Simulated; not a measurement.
Input for In-slab alone, frozen as in the stack:

Input:
```yaml
crystal:
  lattice:
    - [3.159358738, 0.0, 0.0]
    - [-1.579679369, 2.736084927, 0.0]
    - [0.0, 0.0, 32.181]
  atoms:
    - { symbol: In, position: [0.0, 0.0, 0.466030224] }
    - { symbol: In, position: [0.333333333, 0.666666667, 0.556411504] }
    - { symbol: In, position: [0.666666667, 0.333333333, 0.64559281] }
    - { symbol: In, position: [0.0, 0.0, 0.736436497] }
  symmetry: { detect: true }
basis:
  ecutwfc: 500
  ecutrho_ratio: 4
  xc_grid: 4
kpoints:
  mp_grid: { grid: [15, 15, 1] }
hamiltonian:
  xc: r2scan
  dispersion: none
  pseudopotentials: { kind: paw }
scf:
  n_extra_bands: 16
  occupations: { method: fermi_dirac, width: 0.05 }
  convergence: { dr2_threshold: 0.000000001 }
output:
  eigenvalues: true
efield:
  axis: 3
  dipole_correction: true
```

Method: r2SCAN (plane waves to 500 eV, PAW). No spin–orbit coupling. Its k-point mesh 15×15×1, Fermi–Dirac width 0.05 eV. A dipole correction is on.

Task: Write the closing report of this run, without the band table and long remarks, to eight decimals at most.

Result: 
```
SCF converged after 14 iterations
an eigenvalue changed by more than its tolerance at an iteration that met the thresholds in force, so the SCF went on 2 times, its first undamped step at …
Free energy (F): -22446.810933 eV
Harris-Foulkes:  -22446.810933 eV  (|F-HF|=1.93e-10)
Internal energy: -22446.793460 eV  (E = F + TS)
E sigma→0 (E₀):  -22446.802196 eV
Entropy (-TS):   -0.017473 eV (-4.368 meV/atom)
Fermi energy:    1.399171 eV
Dipole field:    D = 0.000094 V/Å  (p = 0.000145 e·Å, saw-weighted, corrected)
Work function:   Φ+ = 3.9327 eV   Φ− = 3.9357 eV
Levels:          The Fermi level and band energies are counted from a zero that moves with the ramp; work functions are not
--- Per-component energies (eV) ---
  E_band       = -583.458002
  E_kinetic    = 966.125723
  E_local      = -68066.886987  (includes V_loc(G=0)·N_el)
  E_nonlocal   = 1466.240438
  E_hartree    = 33341.989233
  E_xc         = -806.178325
  E_vxc        = -430.975859  (∫ρ·V_xc dr)
  E_paw        = -16726.047371  (= ΣΔE_a)
  E_vpaw       = -1232.773645  (= ΣTr[D̂ρ^β])
  E_aug_tail   = 0.000031  (compensation charges beyond the density's cutoff)
  E_vtau       = 30.831989  (kinetic-family band-sum trace: ∫τ·v_τ [+ j·A + Jᵃ·Aᵃ] dr)
  E_efield     = 0.000000  (sawtooth field / dipole correction)
  E_vefield    = 0.000018  (∫n·V_field dr)
  E_ewald      = 27374.101615
  E_core_change = 3.862183  (= ΣΔE_core)
  E_smearing   = -0.017473  (= −TS)
  E_closure    = 0.000000  (closes the sum)
  Σ components = -22446.810933   (vs F -22446.810933, Δ=0.00e0)
```

Cost: about 90 core-seconds (a rough figure).
